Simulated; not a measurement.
# Response to strain in Fe3Pt

The parent structure is Fe3Pt in the Cu3Au type structure (space group Pm-3m, No. 221; ferromagnetic; relaxed with 0.1 eV smearing).

```yaml
crystal:
  lattice:
    - [3.66915, 0.00000, 0.00000]
    - [0.00000, 3.66915, 0.00000]
    - [0.00000, 0.00000, 3.66915]
  atoms:
    - { symbol: Fe, position: [0.00000, 0.50000, 0.50000] }
    - { symbol: Fe, position: [0.50000, 0.00000, 0.50000] }
    - { symbol: Fe, position: [0.50000, 0.50000, 0.00000] }
    - { symbol: Pt, position: [0.00000, 0.00000, 0.00000] }
```

Cartesian axes are those of the cell as printed.

Strains are applied to the cell and any free atomic positions relax; under biaxial strain the out-of-plane vector relaxes too.

Level of theory: plane-wave PAW DFT at the PBEsol level (unnamed code 420 eV), no spin-orbit coupling.

Notes on the quantities. pressure: mean of the normal stresses, compression positive; energy relative to the base: free energy F.

```json
[
 {"variant": "base", "pressure": "0.0 GPa", "volume per atom": "12.35 Å³", "largest site moment": "2.55 μB", "energy relative to the base": "0 meV/atom", "space group": "Pm-3m (No. 221)"},
 {"variant": "biaxial strain +2.56 %, plane normal [001], relaxed out of plane", "pressure": "-1.2 GPa", "volume per atom": "12.49 Å³", "largest site moment": "2.63 μB", "energy relative to the base": "+4.5 meV/atom", "space group": "P4/mmm (No. 123)"},
 {"variant": "biaxial strain −4.17 %, plane normal [111], relaxed out of plane", "pressure": "12.3 GPa", "volume per atom": "11.51 Å³", "largest site moment": "2.08 μB", "energy relative to the base": "+55 meV/atom", "space group": "R-3m (No. 166)"},
 {"variant": "isotropic strain +0.91 %", "pressure": "-4.5 GPa", "volume per atom": "12.69 Å³", "largest site moment": "2.65 μB", "energy relative to the base": "+4.9 meV/atom", "space group": "Pm-3m (No. 221)"},
 {"variant": "uniaxial strain ε_xx = +2.90 %", "pressure": "-4.6 GPa", "volume per atom": "12.71 Å³", "largest site moment": "2.66 μB", "energy relative to the base": "+6.3 meV/atom", "space group": "P4/mmm (No. 123)"},
 {"variant": "uniaxial strain ε_yy = −2.00 %", "pressure": "3.5 GPa", "volume per atom": "12.10 Å³", "largest site moment": "2.46 μB", "energy relative to the base": "+3.3 meV/atom", "space group": "P4/mmm (No. 123)"}
]
```

The magnetic state is the one reached from the starting moments; the real material's order can differ, and small cells can't hold many antiferromagnetic ones. Stability against distortions was not tested.
